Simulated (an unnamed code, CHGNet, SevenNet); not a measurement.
ZnCl2 (P4₂/nmc, No. 137): properties by level of theory

```
level (code)              equilibrium lattice constant a (Å)  c axis length (Å)
------------------------  ----------------------------------  -----------------
CHGNet 0.3.0 (CHGNet)                                      …                  …
SevenNet-l3i5 (SevenNet)                               3.734                  …
LDA (unnamed code)                                               …             10.277
PBE (unnamed code)                                           3.729             12.466
PBE-D3(BJ) (unnamed code)                                    3.678                  …
```

Question: Fill in the missing entries.

Answer: 
- CHGNet 0.3.0 (CHGNet), equilibrium lattice constant a (Å): 3.787
- CHGNet 0.3.0 (CHGNet), c axis length (Å): 15.879
- SevenNet-l3i5 (SevenNet), c axis length (Å): 12.902
- LDA (unnamed code), equilibrium lattice constant a (Å): 3.591
- PBE-D3(BJ) (unnamed code), c axis length (Å): 10.767

Caveats: the cell comes from a level without a dispersion term, which matters for the spacing of layers, chains or molecules (LDA, PBE, and both machine-learned potentials, which were trained on PBE data); the cell moved over 20 % in volume from its start (CHGNet 0.3.0, SevenNet-l3i5). The unnamed code's density-functional and Hartree–Fock values are scalar-relativistic unless marked +SOC, with PAW data made under PBE.
